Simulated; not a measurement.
Eu: pressure series

Start from Eu in the bcc (W type) structure (space group Im-3m, No. 229; a = 4.233 Å; ferromagnetic).

Cell and atoms are relaxed at each pressure.

Calculations: Kohn–Sham DFT with the PBEsol functional, run with PAW and 420 eV plane waves, no spin-orbit coupling, earlier PAW set.

Notes on the quantities. enthalpy: H = E + PV relative to the base's energy.

```
variant           largest site moment       enthalpy     density
----------------  -------------------  -------------  ----------
base                          6.96 μB              –  6.65 g/cm³
pressure −2 GPa               7.05 μB  -0.51 eV/atom  5.63 g/cm³
pressure −1 GPa               7.00 μB  -0.24 eV/atom         ___
pressure 0.3 GPa              6.95 μB  +0.07 eV/atom  6.77 g/cm³
pressure 0.7 GPa              6.94 μB  +0.16 eV/atom  6.93 g/cm³
pressure 1.5 GPa              6.93 μB  +0.34 eV/atom  7.21 g/cm³
pressure 3 GPa                    ___  +0.66 eV/atom  7.69 g/cm³
pressure 5 GPa                6.88 μB  +1.05 eV/atom  8.24 g/cm³
pressure 7.5 GPa              6.87 μB  +1.51 eV/atom         ___
pressure 10 GPa               6.86 μB  +1.94 eV/atom  9.46 g/cm³
```

**Question.** Some entries are withheld; estimate them.

**Answer.** 
- pressure −1 GPa, density: 6.21 g/cm³
- pressure 3 GPa, largest site moment: 6.91 μB
- pressure 7.5 GPa, density: 8.86 g/cm³

Other magnetic orders, which the real material may have, were not ruled out. The state of the 4f shell was not checked for lower solutions. Load acts through the strain it causes; cell and atoms are relaxed under it. Whether these cells are dynamically stable was not tested. Competing high-pressure phases were not computed.
